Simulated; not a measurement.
**Rh2Ge: response to strain**

Take Rh2Ge (space group Pnma, No. 62; a = 5.5152 Å, b = 4.0524 Å, c = 7.6529 Å) as the base. Axes: x, y, z lie along a, b, c of the conventional cell.

Strains are applied to the cell and any free atomic positions relax; under biaxial strain the out-of-plane vector relaxes too; under stress the whole cell relaxes.

Levels (PAW, earlier PAW set): PBE (420 eV, no SOC); r2SCAN (500 eV, no spin-orbit coupling).

The base cell above is that of PBE; each level relaxes its own structures.

```json
[
 {"case": "biaxial strain −1.28 %, plane normal [001], relaxed out of plane", "shortest interatomic distance, PBE": "2.489 Å", "shortest interatomic distance, r2SCAN": "2.465 Å"},
 {"case": "biaxial strain −1.04 %, plane normal [001], relaxed out of plane", "shortest interatomic distance, PBE": "2.490 Å", "shortest interatomic distance, r2SCAN": "2.466 Å"},
 {"case": "uniaxial strain ε_yy = −3.11 %", "shortest interatomic distance, PBE": "2.475 Å", "shortest interatomic distance, r2SCAN": "2.451 Å"},
 {"case": "uniaxial strain ε_zz = +5.96 %", "shortest interatomic distance, PBE": "2.509 Å", "shortest interatomic distance, r2SCAN": "…"},
 {"case": "uniaxial stress, 1 GPa tension along z", "shortest interatomic distance, PBE": "2.495 Å", "shortest interatomic distance, r2SCAN": "2.469 Å"},
 {"case": "tensor shear ε_xy = −3.47 %", "shortest interatomic distance, PBE": "2.485 Å", "shortest interatomic distance, r2SCAN": "…"},
 {"case": "tensor shear ε_xy = −2.20 %", "shortest interatomic distance, PBE": "2.498 Å", "shortest interatomic distance, r2SCAN": "…"},
 {"case": "strain tensor (xx, yy, zz, yz, xz, xy) = (+1.22, −1.74, −2.23, −0.71, −1.73, −1.15) %", "shortest interatomic distance, PBE": "2.442 Å", "shortest interatomic distance, r2SCAN": "…"}
]
```

Task: What belongs in the blanks?

Result: 
- uniaxial strain ε_zz = +5.96 %, shortest interatomic distance, r2SCAN: 2.481 Å
- tensor shear ε_xy = −3.47 %, shortest interatomic distance, r2SCAN: 2.462 Å
- tensor shear ε_xy = −2.20 %, shortest interatomic distance, r2SCAN: 2.472 Å
- strain tensor (xx, yy, zz, yz, xz, xy) = (+1.22, −1.74, −2.23, −0.71, −1.73, −1.15) %, shortest interatomic distance, r2SCAN: 2.420 Å

PBE lies above r2SCAN in every row, by 0.023 Å to 0.028 Å. They put the cases in the same order.

Without a gap, meshes like the base's 7×9×5 leave anisotropic stresses uncertain by several tenths of a GPa, and small strain energies with them. Beyond what the load breaks, stability against distortions was not tested. All final runs are without spin polarisation.
